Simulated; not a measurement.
Here is the system:

```
CELL_PARAMETERS angstrom
      1.25306     0.72346     3.29300
     -1.25306     0.72346     3.29300
      0.00000    -1.44691     3.29300
ATOMIC_POSITIONS crystal
  B  0.66652 0.66652 0.66652
  N  0.33348 0.33348 0.33348
```

No spin polarisation.

Method: PBE-D3(BJ) (PAW, scalar-relativistic without spin-orbit coupling). Γ-centred 15×15×15 mesh, Fermi–Dirac width 0.05 eV.

Q: Predict the gap character and band gap.

A: The gap character (in this cell's own zone, which can be folded) comes out as indirect, Γ–S₀ (92 % along) → F and the band gap is 4.18 eV.

Gaps are Kohn–Sham eigenvalue differences; semilocal functionals usually give less than the measured gap. Relaxations can't break the symmetry they start with, and stability was not tested.
